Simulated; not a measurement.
Defect: interstitial H in bcc W, neutral cell. The step: a direct jump of one H atom; the atom moves 1.12 Å along (-0.25, -0.25, 0.00) of the unit cell; the moving atom starts with neighbours 4 W at 1.84 Å and ends with 4 W at 1.84 Å. A PBE band (plane-wave PAW, a 2×2×3 k-point mesh shifted by half a step, 36 host sites, 22 SCF runs with any check of the saddle's order, static, no finite-size correction) gives a forward barrier of 0.21 eV. The saddle point's order was not checked, and it lies on a symmetry element of the cell, where a band can be held. Sites that were not tried may lie lower.

Single points at the band's start and saddle point can refine it. Rough cost of one point, in units of the band's mean SCF on the same machine:

```json
[
 {"Level": "PBE, a 3×3×5 k-point mesh shifted by half a step", "Cost of one point": "about 4"},
 {"Level": "r2SCAN at 500 eV, a 2×2×3 k-point mesh shifted by half a step", "Cost of one point": "under 2"}
]
```

Problem. Which of these move the barrier by more than 0.1 eV, and how far does each move it?

Solution. Not one does. PBE, a 3×3×5 k-point mesh shifted by half a step: +0.01 eV; r2SCAN at 500 eV, a 2×2×3 k-point mesh shifted by half a step: +0.01 eV. Each functional is compared with PBE at the same k-points.

The program is a quantum-chemistry and plane-wave code.
